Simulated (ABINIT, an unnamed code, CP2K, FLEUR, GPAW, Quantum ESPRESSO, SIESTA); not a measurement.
**Code comparison for ZnF2 (P4_2/mnm, 6 atoms in the cell)**

Self-consistent single point.

```
ZnF2
1.0
    4.76925     0.00000     0.00000
    0.00000     4.76925     0.00000
    0.00000     0.00000     3.17706
Zn F
2 4
Direct
  0.50000   0.50000   0.50000
  0.00000   0.00000   0.00000
  0.69686   0.69686   0.00000
  0.30314   0.30314   0.00000
  0.80314   0.19686   0.50000
  0.19686   0.80314   0.50000
```

All programs got the same cell, k-point mesh and kind of occupations (in the unnamed code's words: kpoints.mp_grid.grid = 5 5 7; scf.occupations.method = fermi_dirac; scf.occupations.width = 0.02 eV); potentials, basis and cutoffs are each program's usual ones.

```
code                                                                                                                                model  pressure (GPa)  largest force (eV/Å)  gap on the mesh (eV)  k-points           cutoff
----------------  -----------------------------------------------------------------------------------------------------------------------  --------------  --------------------  --------------------  --------  ---------------
GPAW                                                                                         PBE, GPAW PAW datasets PBE (gpaw-data 1.0.1)               –                 0.043                 3.448        24           950 eV
FLEUR                                                                        PBE, all-electron FLAPW (FLEUR), scalar-relativistic valence               –                 0.105                 3.552        24  Kmax 4.7 1/bohr
unnamed                                                                                                                    PBE, PAW files            0.59                 0.038                 3.495        24          default
ABINIT                                                                                                        PBE, PAW (JTH v2.0 PBE PAW)            0.02                 0.042                 3.467        24           816 eV
CP2K                                                              PBE, GPW, DZVP-MOLOPT-SR-GTH basis, GTH-PBE potentials (GTH_POTENTIALS)            2.05                 0.317                 3.459        88      grid 600 Ry
Quantum ESPRESSO                                                                          PBE, PSlibrary ultrasoft (PBE) pseudopotentials           -0.03                 0.034                 3.471        24            55 Ry
SIESTA            GGA PBE, numerical atomic orbitals DZP, PseudoDojo PBE standard norm-conserving potentials (rewritten from UPF to PSML)           -0.82                 0.041                 4.207        88      grid 350 Ry
```

A dash marks a value that a program does not give, or that is left out as unsure.

Gaps are read on the mesh.

The spread over the programs that give each value: pressure within 2.87 GPa; largest force within 0.283 eV/Å; gap on the mesh within 0.759 eV.

The starting cell comes from a database of computed structures (which also holds hypothetical and non-ambient phases and stackings), without a prior relaxation at this level. Its lattice was rescaled by a random factor within 2.5 % of one.

**Question.** Why do the programs differ, and what cannot be compared?

**Answer.** Differences of this kind can come from the potentials, where these differ, and from what each basis and cutoff leave unconverged. The valence holds different numbers of electrons (GPAW 52, FLEUR 52, the unnamed code 52, ABINIT 52, CP2K 52, Quantum ESPRESSO 52, SIESTA 68). The zero of total energies and Fermi levels follows the potentials and each program's conventions, so they are not compared here. CP2K and SIESTA use small atom-centred bases, whose incompleteness enters pressures, forces and empty levels differently from a plane-wave cutoff. FLEUR treats all electrons, but the usual bases taken here (sphere radii, linearisation, local orbitals, empty states) were not tested for convergence, so the values are no reference for the others. The unnamed code's pressure is given at a fixed set of plane waves, as the other plane-wave codes print theirs; with its correction for the finite basis it is 1.12 GPa (the shift of 0.53 GPa shows how far the cutoff is from converged). The pressure of GPAW is left out: its cutoff lies under the one at which its stress was checked. The programs reduce the same mesh by symmetry to different extents, which changes the work and not the result. In the pressure, CP2K (by 2.03) lies more than 1 GPa from the median of the plane-wave programs. In the gap, SIESTA (by 0.738) lies more than 0.12 eV from the median of the plane-wave programs. In the force vectors, CP2K (by 0.277) lies more than 0.08 eV/Å from the median of the plane-wave programs.

Left out of this page: Elk (unsound by tests on forces, stress, charge or solver warnings).

Keys are those of the unnamed code.
